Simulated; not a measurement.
A bare Mo wire along [100], 37 atoms a period, off equilibrium:

```
CELL_PARAMETERS angstrom
     24.00000     0.00000     0.00000
      0.00000    24.00000     0.00000
      0.00000     0.00000     3.16000
ATOMIC_POSITIONS crystal
  Mo 0.23667 0.36833 0.00000
  Mo 0.23667 0.50000 0.00000
  Mo 0.23667 0.63167 0.00000
  Mo 0.30250 0.30250 0.50000
  Mo 0.30250 0.43417 0.50000
  Mo 0.30250 0.56583 0.50000
  Mo 0.30250 0.69750 0.50000
  Mo 0.36833 0.23667 0.00000
  Mo 0.36833 0.36833 0.00000
  Mo 0.36833 0.50000 0.00000
  Mo 0.36833 0.63167 0.00000
  Mo 0.36833 0.76333 0.00000
  Mo 0.43417 0.30250 0.50000
  Mo 0.43417 0.43417 0.50000
  Mo 0.43417 0.56583 0.50000
  Mo 0.43417 0.69750 0.50000
  Mo 0.50000 0.23667 0.00000
  Mo 0.50000 0.36833 0.00000
  Mo 0.50000 0.50000 0.00000
  Mo 0.50000 0.63167 0.00000
  Mo 0.50000 0.76333 0.00000
  Mo 0.56583 0.30250 0.50000
  Mo 0.56583 0.43417 0.50000
  Mo 0.56583 0.56583 0.50000
  Mo 0.56583 0.69750 0.50000
  Mo 0.63167 0.23667 0.00000
  Mo 0.63167 0.36833 0.00000
  Mo 0.63167 0.50000 0.00000
  Mo 0.63167 0.63167 0.00000
  Mo 0.63167 0.76333 0.00000
  Mo 0.69750 0.30250 0.50000
  Mo 0.69750 0.43417 0.50000
  Mo 0.69750 0.56583 0.50000
  Mo 0.69750 0.69750 0.50000
  Mo 0.76333 0.36833 0.00000
  Mo 0.76333 0.50000 0.00000
  Mo 0.76333 0.63167 0.00000
```

Computed with PBE (plane waves to 420 eV, PAW). Mesh 1×1×20. No spin polarisation, so a magnetic state wasn't tested. Isolated but for its images some 11 Å away. An idealised model, cut from the bulk lattice. Values not marked SOC lack spin–orbit coupling. Fermi–Dirac width 0.05 eV.

Problem. What forces act on the atoms (eV/Å, in the order given)?

Solution. 
```csv
atom,Fx,Fy,Fz
Mo1,1.962,0.190,0.000
Mo2,1.530,0.000,0.000
Mo3,1.962,-0.190,0.000
Mo4,0.503,0.503,0.000
Mo5,-1.411,-0.044,0.000
Mo6,-1.411,0.044,0.000
Mo7,0.503,-0.503,0.000
Mo8,0.190,1.962,0.000
Mo9,-0.650,-0.650,0.000
Mo10,0.019,0.000,0.000
Mo11,-0.650,0.650,0.000
Mo12,0.190,-1.962,0.000
Mo13,-0.044,-1.411,0.000
Mo14,0.093,0.093,0.000
Mo15,0.093,-0.093,0.000
Mo16,-0.044,1.411,0.000
Mo17,0.000,1.530,0.000
Mo18,0.000,0.019,0.000
Mo19,0.000,0.000,0.000
Mo20,0.000,-0.019,0.000
Mo21,0.000,-1.530,0.000
Mo22,0.044,-1.411,0.000
Mo23,-0.093,0.093,0.000
Mo24,-0.093,-0.093,0.000
Mo25,0.044,1.411,0.000
Mo26,-0.190,1.962,0.000
Mo27,0.650,-0.650,0.000
Mo28,-0.019,0.000,0.000
Mo29,0.650,0.650,0.000
Mo30,-0.190,-1.962,0.000
Mo31,-0.503,0.503,0.000
Mo32,1.411,-0.044,0.000
Mo33,1.411,0.044,0.000
Mo34,-0.503,-0.503,0.000
Mo35,-1.962,0.190,0.000
Mo36,-1.530,0.000,0.000
Mo37,-1.962,-0.190,0.000
```
